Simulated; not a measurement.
**Worked sum: energy of the reaction between neutral defects in AlN (wurtzite, P6₃mc)**

This concerns the energy of the reaction between neutral defects in AlN (wurtzite, P6₃mc). Reaction: cell B + Al (fcc) → cell A. Negative: the products are lower in energy.

A: a supercell of 72 sites of AlN (wurtzite, P6₃mc) with Nb off the lattice sites (6 N at 2.21–2.37 Å and 6 Al at 2.29–2.48 Å); an odd number of electrons; spin state with PBE: net moment 1.0 μB a cell.

B: a supercell of 72 sites of AlN (wurtzite, P6₃mc) with Nb on an Al site (5 N at 2.04–2.72 Å); spin state with PBE: net moment 2.0 μB a cell.

The program with PAW potentials; structures come from PBE relaxations, nuclei static, no net charge. The program runs with its default PAW set. Larger cells are relaxed from a start prepared with the learned potential CHGNet, on a coarser mesh till forces fall under 0.03 eV/Å, which some starts already meet. A dispersion term (D3(BJ), or D4 for r2SCAN) was computed beside these levels and is taken off wherever the name lacks it. No Hubbard U is applied. No search over spin orders was made beyond those shown. Cell A has symmetry P3m1 within 0.02 Å and got no random move, so less symmetric positions, which may lie lower, weren't tried. Cell B has symmetry P3m1 within 0.02 Å and got no random move, so less symmetric positions, which may lie lower, weren't tried.

Total energies of the cells in eV, at zero smearing width. They compare only within one column; the weights balance every element.

```json
[
 {"cell": "A: AlN:Nb_i", "atoms": "73", "weight": "+1", "PBE": "-37814.67449"},
 {"cell": "B: AlN:Nb_Al", "atoms": "72", "weight": "−1", "PBE": "-37283.84210"},
 {"cell": "Al (fcc)", "atoms": "1", "weight": "−1", "PBE": "-537.50370"}
]
```

PBE: (-37814.67449) − (-37283.84210) − (-537.50370) = 6.671 eV.

What follows from the PBE value: Per mole of the reaction as written, 6.671 eV × 96.485 = 643.7 kJ.
